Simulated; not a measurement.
Consider a periodic stack without vacuum, hcp Ru (1 0 0) on germanium (0 0 1), half a monolayer of Te at both interfaces (film strained to the substrate, started from cuts of the bulks and a machine-learned relaxation; slabs Ge24 and Ru24Te2, which can lie off the formulas): substrate slab Ge24, film Ru24Te2, surface cells [[-2, 0], [-1, -1]] and [[3, 0], [0, 1]], film strained by -5.1 and -0.2 %, outermost planes Ge/Ge and Ru/Ru as cut, which need not be the usual terminations and can put a slab off its formula. Its start:

```
Ru12Ge12Te
1.0
    8.14587     0.00000    -0.18153
    0.00000     4.07294     0.03409
   -1.50139    -0.38572    28.24005
Ge Ru Te
24 24 2
Direct
  0.29291   0.04680   0.07357
  0.84931   0.16558   0.02826
  0.90980   0.69401   0.96048
  0.16726   0.30717   0.00016
  0.73645   0.61452   0.14078
  0.19998   0.57399   0.14620
  0.46390   0.55232   0.09812
  0.94652   0.65068   0.08019
  0.52064   0.08935   0.24156
  0.00859   0.08907   0.24795
  0.75783   0.11426   0.19194
  0.24305   0.07882   0.19755
  0.79544   0.60857   0.34889
  0.31036   0.57040   0.34289
  0.54536   0.58882   0.29254
  0.03264   0.59078   0.29896
  0.60551   0.13879   0.46038
  0.08864   0.04872   0.44279
  0.81639   0.11131   0.40025
  0.35205   0.06861   0.39433
  0.62708   0.18271   0.58080
  0.36929   0.79909   0.54207
  0.68912   0.65731   0.51281
  0.26001   0.54332   0.46704
  0.35797   0.17992   0.65860
  0.69965   0.17989   0.66633
  0.02550   0.18188   0.64908
  0.52508   0.67585   0.61665
  0.84080   0.69455   0.59159
  0.18100   0.68731   0.60376
  0.35665   0.18479   0.74924
  0.68884   0.18419   0.75937
  0.03313   0.18335   0.74150
  0.20708   0.68081   0.69855
  0.53258   0.68329   0.70977
  0.87014   0.68233   0.69202
  0.33672   0.18601   0.84222
  0.67242   0.18727   0.84939
  0.01125   0.18809   0.83191
  0.19052   0.68665   0.79270
  0.51502   0.68549   0.79972
  0.85927   0.68507   0.78201
  0.01322   0.18617   0.92494
  0.35516   0.19738   0.93789
  0.69580   0.20762   0.94952
  0.18101   0.68719   0.88294
  0.51197   0.68950   0.89210
  0.84036   0.68614   0.87483
  0.03195   0.19396   0.55810
  0.50610   0.70500   0.98280
```

The start was prepared with a machine-learned potential, and the result is one local minimum, with the in-plane cell held and forces under 0.04 eV/Å; the film can end far from its bulk form.

Computed with PBE (plane waves to 420 eV, PAW). Scalar-relativistic, without spin–orbit coupling; the runs are not spin-polarised. Its k-point mesh 3×6×1, Fermi–Dirac width 0.05 eV.

**Question.** Predict the relaxed interface.

**Answer.** The interface area is 33.2 Å², the period is 29.15 Å and the height from the outermost atom of one slab to that of the other is -1.17 Å at both interfaces (Te counted with the film; negative because the two slabs overlap in height). The Ge–Ru contacts across the interfaces within 1.22 times the sum of covalent radii is 18, mean 2.54 Å.
